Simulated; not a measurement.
Response to strain in HfN

Take HfN in the rock salt structure (space group Fm-3m, No. 225; a = 4.5018 Å; relaxed with 0.1 eV smearing) as the base.

Strains are applied to the cell and any free atomic positions relax.

The values are results of PBEsol (plane waves to 420 eV, PAW, no spin-orbit coupling), not measurements.

Candidates:
(a) isotropic strain −1.50 %
(b) isotropic strain −3.00 %
(c) isotropic strain +1.00 %
(d) isotropic strain −2.00 %

Notes on the quantities. energy relative to the base: free energy F.

Problem. Order them by energy relative to the base, highest first.

Solution. (b) isotropic strain −3.00 % (+90 meV/atom), (d) isotropic strain −2.00 % (+39 meV/atom), (a) isotropic strain −1.50 % (+21 meV/atom), (c) isotropic strain +1.00 % (+8.8 meV/atom)

No phonon test of stability was made. All final runs are without spin polarisation. An odd electron count without spin: HfN.

The program is a code for electronic structure.
